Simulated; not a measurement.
Starting structure for the (111)A surface of zinc-blende InAs, In-terminated, 2x2 with 3 H on 4 top atoms (bottom of the slab: 3 H on 4 bottom sites).

```xyz
38
Lattice="8.7479 0.0000 0.0000 -4.3739 7.5759 0.0000 0.0000 0.0000 31.0000" Properties=species:S:1:pos:R:3 pbc="T T T"
As     0.0000     0.0000     9.5816
As     4.3739     0.0000     9.5816
As    -2.1870     3.7879     9.5816
As     2.1870     3.7879     9.5816
In     2.1870     1.2626    10.4745
In     6.5609     1.2626    10.4745
In     0.0000     5.0506    10.4745
In     4.3739     5.0506    10.4745
As     2.1870     1.2626    13.1529
As     6.5609     1.2626    13.1529
As     0.0000     5.0506    13.1529
As     4.3739     5.0506    13.1529
In     0.0000     2.5253    14.0458
In     4.3739     2.5253    14.0458
In    -2.1870     6.3132    14.0458
In     2.1870     6.3132    14.0458
As     0.0000     2.5253    16.7242
As     4.3739     2.5253    16.7242
As    -2.1870     6.3132    16.7242
As     2.1870     6.3132    16.7242
In     0.0000     0.0000    17.6171
In     4.3739     0.0000    17.6171
In    -2.1870     3.7879    17.6171
In     2.1870     3.7879    17.6171
As     0.0000     0.0000    20.2955
As     4.3739     0.0000    20.2955
As    -2.1870     3.7879    20.2955
As     2.1870     3.7879    20.2955
In     2.1870     1.2626    21.1884
In     6.5609     1.2626    21.1884
In     0.0000     5.0506    21.1884
In     4.3739     5.0506    21.1884
H      0.0000     0.0000     8.0216
H      4.3739     0.0000     8.0216
H     -2.1870     3.7879     8.0216
H      2.1870     1.2626    22.9784
H      6.5609     1.2626    22.9784
H      0.0000     5.0506    22.9784
```

These are PBE (plane waves to 420 eV, PAW) values and carry that method's errors.

Model: 38-atom slab, 15.0 Å thick at the start with caps and adatoms, 3x3x1 mesh, Fermi-Dirac 0.025 eV, dipole correction, 8 atoms held, the rest relaxed; symmetry of the start imposed; no spin, no spin-orbit, no U. Held atoms (counted from 1): 9, 10, 11, 12, 13, 14, 15, 16.

Q: Which atoms move most when this structure relaxes, how far, and what energy is gained?

A: the energy falls by 0.99 eV. Moves over a fifth of the largest (Å, atoms counted from 1):

```tsv
atom	Δx	Δy	Δz
In32	0.00	0.00	-0.57
As4	0.00	0.00	-0.41
H33	-0.02	0.02	0.25
H34	0.03	0.02	0.25
H35	0.00	-0.03	0.25
As1	0.04	-0.02	0.21
As2	-0.04	-0.02	0.22
As3	0.00	0.05	0.21
In5	0.00	0.22	0.00
In7	0.19	-0.11	0.00
In8	-0.19	-0.11	0.00
In29	0.06	-0.03	0.11
In30	-0.06	-0.03	0.11
In31	0.00	0.07	0.11
```

Path of the relaxation:

| step | E − E_final (eV) |
|---|---|
| 1 | 0.990 |
| 2 | 0.413 |
| 3 | 0.111 |
| 4 | 0.006 |
| 5 | 0.000 |
| 6 | 0.000 |
